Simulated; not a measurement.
The reference is TaN in the rock salt structure (space group Fm-3m, No. 225).

```xyz
2
Lattice="0.0000 2.2085 2.2085 2.2085 0.0000 2.2085 2.2085 2.2085 0.0000" Properties=species:S:1:pos:R:3 pbc="T T T"
N      0.0000     0.0000     0.0000
Ta     2.2085     2.2085     2.2085
```

Cartesian axes are those of the cell as printed.

Level of theory: DFT with PBE, PAW potentials and a 420 eV plane-wave cutoff, spin-orbit coupling left out.

For the base:

```
Quantity                            Value
-----------------------------  ----------
Shortest interatomic distance  4.173 bohr
Band gap                             zero
```

One thing is altered: uniaxial stress, 3 GPa tension along z; all other stress components relax to zero.

What happens to the energy relative to the base, shortest interatomic distance and band gap?

The energy rises by 0.5 meV/atom; the shortest interatomic distance stays essentially unchanged (4.173 bohr against 4.170 bohr); the band gap stays zero.

Without a gap, meshes like the base's 18×18×18 leave anisotropic stresses uncertain by several tenths of a GPa, and small strain energies with them. Load acts through the strain it causes; cell and atoms are relaxed under it. Beyond what the load breaks, stability against distortions was not tested. The final runs are not spin-polarised. This is not the structure that TaN has at room temperature and ambient pressure.
